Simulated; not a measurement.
The parent structure is PbI2 in the CdI2 type structure (space group P-3m1, No. 164; a = 4.560 Å, c = 7.056 Å).

Method: r2SCAN+rVV10, no spin-orbit coupling, earlier PAW set.

Base values:

| Item | Value |
|---|---|
| Electron mass | 1.3 mₑ along k, 0.24 mₑ across (at A) |
| Width of the top valence band | 0.92 eV |

The change: the cell is scaled by 0.9417 in all directions, atoms relaxed at fixed cell.

### Question
What does the calculation give for the electron mass and width of the top valence band after the change?

### Answer
The electron mass becomes 0.74 mₑ along k, 0.21 mₑ across (at A) (base: 1.3 mₑ along k, 0.24 mₑ across (at A)); the width of the top valence band rises by 1.06 eV, from 0.92 eV to 1.98 eV.

Spin-orbit coupling, missing from the scalar runs, can matter with I and Pb. The levels and masses belong to the bands next to the band gap. The cells carry an imposed strain or load. Masses are band curvatures over ±0.01 Å⁻¹ around the edge. Along k means along the line from Γ to the band edge. Whether these cells are dynamically stable was not tested.
